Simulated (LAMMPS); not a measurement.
An MD run on hot disordered C (made from a diamond-structure crystal), 512 atoms, cooled from 5500 K to 300 K at 5e+13 K/s, at a fixed density of 2.0 g/cm³, which leaves the model under strong tension at 300 K (pressure about -10.7 GPa).

Level of theory: classical MD, pair style tersoff, file SiC_Erhart-Albe.tersoff (LAMMPS).

| angle (°) | probability per degree, C-C-C |
|---|---|
| 85.50 | 0.0000 |
| 88.50 | 0.0001 |
| 91.50 | 0.0003 |
| 94.50 | 0.0006 |
| 97.50 | 0.0014 |
| 100.5 | 0.0023 |
| 103.5 | 0.0035 |
| 106.5 | 0.0070 |
| 109.5 | 0.0158 |
| 112.5 | 0.0358 |
| 115.5 | 0.0628 |
| 118.5 | 0.0799 |
| 121.5 | 0.0643 |
| 124.5 | 0.0351 |
| 127.5 | 0.0155 |
| 130.5 | 0.0066 |
| 133.5 | 0.0018 |
| 136.5 | 0.0005 |
| 139.5 | 0.0001 |
| 142.5 | 0.0001 |
| 145.5 | 0.0000 |

The data show:
- state found: glass
- most common C-C-C angle: in the 3° bin centred on 118.5° (mean of all 118°)

Caution: the crystal lost its order only once it was widened to this density. Caution: at ambient pressure real C sublimes or decomposes before or as it melts, so this liquid is the model's.
